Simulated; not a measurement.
The parent structure is MoSe₂ in the 2H-MoS2 type structure (space group P6_3/mmc, No. 194; a = 3.228 Å, c = 12.346 Å; layered, stacked along the Cartesian z axis). Axes: x lies along a and z along c of the hexagonal cell.

Calculations: PBEsol-D3(BJ), PAW, 420 eV (scalar-relativistic without spin-orbit coupling), earlier PAW set.

Before the change:

- Band gap = 0.54 eV
- Valence-band top at Γ = 0.00, -0.52, -1.48 eV

It is then changed as follows: biaxial strain +2.14 %, plane normal [001], relaxed out of plane (Cartesian); in-plane vectors clamped, the third vector and the atoms free.

**Question.** Predict the new band gap and valence-band top at Γ.

**Answer.** The band gap falls by 0.03 eV (0.54 eV → 0.51 eV); the valence-band top at Γ (three highest levels, from the VBM) changes from 0.00, -0.52, -1.48 eV to 0.00, -0.42, -1.32 eV.

Stability against distortions was not tested.
